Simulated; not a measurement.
Ag on the (0001) surface of wurtzite GaN (2x2 N adatom at H3; a constructed slab, bottom: 3 H on 4 bottom sites), one in a cell of 36 Å², started at the site 'top N'

Host crystal: wurtzite GaN, with a band gap (PBE, scalar-relativistic without spin-orbit coupling).

Computed with PBE (plane waves to 420 eV, PAW).

Set-up: 45 atoms, 13.4 Å thick at the start with caps and adatoms under the adsorbate (thin: levels are the slab's own); mesh 4x4x1; 0.01 eV smearing; dipole correction on; 23 atoms held, the rest relaxed; held to the start's symmetry, so lower structures may exist; spin-polarised, no spin-orbit, no U, no dispersion correction. The starting moment vanished. At the end it is bonded to N. In PBE it is, or lies within 0.03 eV of, the lowest of the starts that converged.

```json
{
 "adsorption energy against an atom of fcc Ag": "1.08 eV",
 "gap_of_the_slab": "none (an odd number of electrons without a moment leaves a band partly filled)",
 "highest_filled_level_on_the_4x4x1_mesh_below_the_top_vacuum_level": "3.16 eV",
 "change_of_the_step_from_the_bottom_to_the_top_vacuum_level_against_the_clean_slab": "-1.83 eV",
 "energy_released_by_relaxation": "0.19 eV",
 "height of the binding atom over the mean of the host atoms within 0.3 Å of the top one": "2.079 Å",
 "magnetic_moment_of_the_cell": "0.00 μB",
 "nearest_host_atoms_of_the_binding_atom": "N at 2.08 Å, Ga at 3.66 Å, Ga at 3.66 Å",
 "largest_move_of_a_host_atom": "0.08 Å",
 "caution": "the clean host was not checked against rearrangement in a larger or rattled cell"
}
```

A negative adsorption energy means that the adsorbate is more stable on the surface than in its reference.
